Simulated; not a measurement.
The parent structure is W in the bcc (W type) structure (space group Im-3m, No. 229; a = 3.184 Å; relaxed with 0.1 eV smearing). Axes: x, y, z lie along the cube axes.

Computed with PBE/PAW, no spin-orbit coupling.

Base values:

```
Quantity                            Value
-----------------------------  ----------
Shortest interatomic distance  5.210 bohr
Band gap                             zero
```

One thing is altered: the cell is compressed by 4.35 % along z with no lateral relaxation, atoms relaxed at fixed cell.

### Question
Predict the new stress.

### Answer
The stress (xx, yy, zz, yz, xz, xy; compression positive) amounts to (9.8, 9.8, 25.7, 0.0, 0.0, 0.0) GPa.

### Question
What happens to the energy relative to the base?

### Answer
The energy increases by 54 meV/atom.

### Question
What happens to the shortest interatomic distance?

### Answer
The shortest interatomic distance decreases by 0.074 bohr, from 5.210 bohr to 5.136 bohr.

### Question
How does this affect the band gap?

### Answer
The band gap remains zero.

The cells carry an imposed strain or load. No phonon test of stability was made. All final runs are without spin polarisation.
